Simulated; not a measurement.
Starting geometry of a relaxation of a model of amorphous Si24O48Cu3, as a machine-learned potential (CHGNet) left it. It is a model cell: composition and starting density were chosen by hand, and all elements were melted together.

```xyz
75
Lattice="10.3887 0.0000 0.0000 0.0000 10.3887 0.0000 0.0000 0.0000 10.3887" Properties=species:S:1:pos:R:3 pbc="T T T"
Si     5.8036     9.7903     6.0041
Si     5.9421     5.1927     8.2651
Si     4.0717     2.9115     8.6412
Si     8.9377     9.9718     8.2422
Si     1.5264     6.9563     6.4301
Si     3.3145     0.1992     4.5545
Si     1.7134     8.2165     3.5691
Si     3.3817     8.6375    10.1197
Si     2.4118     3.6589     0.6630
Si     7.4336     3.7641     5.9332
Si     0.5661     8.1741     9.2799
Si     6.7511     1.4884     8.0233
Si     1.7217     2.1293     3.2890
Si    10.3372     5.1473     9.8218
Si     8.0330     1.2203     0.4485
Si     2.0579     2.3866     6.1817
Si     3.4629     6.3595     1.7739
Si     5.8386     9.4283     1.2221
Si     7.6436     4.3864     0.5038
Si     7.3178     9.0207     3.5842
Si    10.0276     0.0390     2.5501
Si    10.2684     4.3110     6.8790
Si     6.3944     6.7374     2.1299
Si     4.3877     7.6204     7.4741
O      9.7569     4.7081     8.3729
O      5.9707     9.6206     2.8530
O      3.0284     1.1194     3.2406
O      5.0968     8.3647     6.2192
O      6.5775     4.8587     6.8178
O      0.7078     2.8978     6.9176
O      4.8406     6.5782     2.6252
O      2.2174     6.9625     2.6523
O      1.6479     2.8648     1.8565
O      6.9259     5.2813     1.6621
O      5.4665     2.0573     8.8177
O      7.1855     9.4668     5.1635
O      1.3100     4.3291    10.0835
O     10.0661     0.4241     7.4295
O      7.4126     2.4023     6.9038
O      9.0053     4.2481     5.8818
O      9.4512     0.7282     1.1286
O      3.5224     7.1253     0.3267
O      6.8142     0.1794     0.6264
O      6.3850     7.8944     0.9271
O      1.1048     7.6246     4.9838
O      3.2971     2.5611     7.2399
O      0.7258     9.1660     2.6401
O      4.8167     0.3846     5.1592
O      8.6737     9.7590     3.1464
O      3.0224     9.0616     4.0999
O      3.8857     8.7200     8.5697
O      1.7794     8.9750    10.0376
O      3.1224     6.8329     6.7822
O      0.9086     7.9185     7.6537
O      9.6342     9.1033     9.4619
O      8.0704     1.1447     9.0976
O      0.9281     5.4685     6.4148
O      3.3171     4.7848     1.4158
O      1.9989     3.0387     4.6493
O      3.2604     2.6774    10.0461
O      9.2152     4.7987     0.5435
O      0.3162     6.7276     9.9409
O      0.3179     1.2596     3.4196
O      6.8983     3.4983     4.4725
O      5.5165     6.7593     8.2606
O      7.3071     7.3979     3.3464
O      6.2259     0.0600     7.4255
O      4.5006     4.4692     8.5355
O      6.9665     4.7729     9.4633
O      2.2523     0.7503     5.7397
O      4.3118     9.6334     0.6578
O      7.5955     2.7540     0.7714
Cu     1.3032     9.8402     6.9167
Cu     5.4198     2.9949     3.6098
Cu     8.8930     9.9237     6.0293
```

The numbers are results of PBE, scalar-relativistic without spin-orbit coupling (plane waves to 420 eV, PAW), not measurements. Sampling: the zone centre alone; Fermi-Dirac width 0.02 eV; collinear spin, started from a total moment of 1 μB (at the end a net moment of 1.0 μB). The cell is held.

Cut-offs for bonds: Si-Si 2.60 Å, Si-O 1.96 Å, Si-Cu 2.67 Å, O-O 1.58 Å, O-Cu 2.38 Å, Cu-Cu 2.90 Å. Two cations that share two anions don't count as bonded, nor two that share one unless they lie closer than Si-Si 2.38 Å, Si-Cu 2.60 Å, Cu-Cu 2.82 Å.

Q: What does the relaxation do?

A: The energy falls by 27 meV/atom in 25 steps, and the largest force component goes from 0.96 to 0.019 eV/Å. The run converged. Stress components of up to 2.1 GPa stay. Mean coordination at one set of cut-offs (metal atoms count anions alone where O, N, F or Cl are present): Si 3.96 to 3.96, O 2.08 to 2.08, Cu 2.00 to 2.00. A later run seeded with moments kept them.

Q: Which 6 atoms move most, and how (Å, apart from the cell's own change and a common shift)?

A: 
```json
[
 {"atom": "Cu74", "dx": "-0.93", "dy": "0.57", "dz": "1.42"},
 {"atom": "Si4", "dx": "-0.19", "dy": "-1.03", "dz": "-0.30"},
 {"atom": "Cu73", "dx": "-0.46", "dy": "0.87", "dz": "-0.35"},
 {"atom": "O38", "dx": "-0.48", "dy": "-0.67", "dz": "-0.27"},
 {"atom": "Cu75", "dx": "0.31", "dy": "0.19", "dz": "-0.69"},
 {"atom": "O64", "dx": "-0.55", "dy": "0.22", "dz": "0.34"}
]
```
